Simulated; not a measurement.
Response to strain in LiCl

The parent structure is LiCl in the rock salt structure (space group Fm-3m, No. 225; a = 5.1504 Å). Axes: x, y, z lie along the cube axes.

Strains are applied to the cell and any free atomic positions relax; under biaxial strain the out-of-plane vector relaxes too; under stress the whole cell relaxes.

The values are results of plane-wave PAW DFT at the PBE level (unnamed code 420 eV), without spin-orbit coupling, not measurements.

```tsv
change	band gap	electron mass	shortest interatomic distance
base	6.26 eV	0.47 mₑ (at Γ)	2.575 Å
biaxial strain −4.57 %, plane normal [110], relaxed out of plane	6.27 eV	–	2.458 Å
biaxial strain +3.88 %, plane normal [110], relaxed out of plane	5.78 eV	0.50 mₑ out of plane, 0.45 mₑ in plane (at Γ)	2.603 Å
isotropic strain +5.86 %	5.41 eV	0.46 mₑ (at Γ)	2.726 Å
uniaxial strain ε_xx = −4.98 %	6.51 eV	0.49 mₑ along x, 0.46 mₑ across (at Γ)	2.447 Å
uniaxial strain ε_xx = −0.80 %	6.30 eV	0.47 mₑ (at Γ)	2.555 Å
uniaxial strain ε_xx = +3.76 %	6.00 eV	–	2.575 Å
uniaxial strain ε_zz = −2.49 %	6.38 eV	0.47 mₑ (at Γ)	2.511 Å
uniaxial stress, 8 GPa compression along z	6.23 eV	0.53 mₑ along z, 0.44 mₑ across (at Γ)	2.296 Å
uniaxial stress, 2 GPa tension along x	5.92 eV	0.42 mₑ along x, 0.49 mₑ across (at Γ)	2.521 Å
```

A biaxial case was relaxed in a doubled cell and then solved in the primitive one. Effective masses come from finite differences of ±0.01 Å⁻¹. Beyond what the load breaks, stability against distortions was not tested.
